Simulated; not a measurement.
## A computed series for CsPbCl3: response to strain

The reference is CsPbCl3 in the cubic perovskite structure (space group Pm-3m, No. 221).

```
CELL_PARAMETERS angstrom
      5.61875     0.00000     0.00000
      0.00000     5.61875     0.00000
      0.00000     0.00000     5.61875
ATOMIC_POSITIONS crystal
  Cs 0.00000 0.00000 0.00000
  Pb 0.50000 0.50000 0.50000
  Cl 0.50000 0.00000 0.50000
  Cl 0.00000 0.50000 0.50000
  Cl 0.50000 0.50000 0.00000
```

Cartesian axes are those of the cell as printed.

Strains are applied to the cell and any free atomic positions relax; under biaxial strain the out-of-plane vector relaxes too.

All numbers come from PBEsol (plane waves to 420 eV, PAW, spin-orbit coupling left out).

| variant | band gap | hole mass | out-of-plane strain |
|---|---|---|---|
| base | 1.83 eV | 0.17 mₑ (at R) | – |
| biaxial strain +0.60 %, plane normal [001], relaxed out of plane | 1.86 eV | – | -0.16 % |
| biaxial strain +1.20 %, plane normal [001], relaxed out of plane | 1.88 eV | 0.17 mₑ out of plane, 0.19 mₑ in plane (at R) | -0.32 % |
| biaxial strain +1.80 %, plane normal [001], relaxed out of plane | 1.90 eV | 0.17 mₑ out of plane, 0.20 mₑ in plane (at R) | -0.47 % |
| biaxial strain +2.40 %, plane normal [001], relaxed out of plane | 1.92 eV | 0.17 mₑ out of plane, 0.21 mₑ in plane (at R) | -0.62 % |
| biaxial strain +3.00 %, plane normal [001], relaxed out of plane | 1.94 eV | 0.17 mₑ out of plane, 0.22 mₑ in plane (at R) | -0.77 % |

With Pb present, leaving out spin-orbit coupling can change the band edges. Effective masses come from finite differences of ±0.01 Å⁻¹. Stability against distortions was not tested. Many cubic perovskites are stable only at high temperature; tilts and polar distortions were not tested. This is not the structure that CsPbCl3 has at room temperature and ambient pressure.

The program is a code for electronic structure.
